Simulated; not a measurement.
## How the cohesive energy of fluorite NiSi₂ moves with the method

No measured value is used here.

| level (code) | value (eV/atom) | cell (Å³/atom) |
|---|---|---|
| LDA | 6.03 | 12.76 |
| PBE | 4.98 | 13.46 |
| r²SCAN+rVV10 | 5.21 | 12.95 |
| LC-ωPBE | 4.66 | 12.31 |

Free atoms are spin-polarised, in the lowest state found; at levels without +SOC their spin–orbit coupling is left out.  LC-ωPBE: the run has no spin polarisation, so it can have missed a magnetic state. LC-ωPBE: the free atom's electronic state is in doubt. Each level is taken at its own relaxed cell. Cutoffs and k meshes differ between the levels. The program's density-functional and Hartree–Fock values are scalar-relativistic unless marked +SOC, with PAW data made under PBE.

The program is a first-principles code.
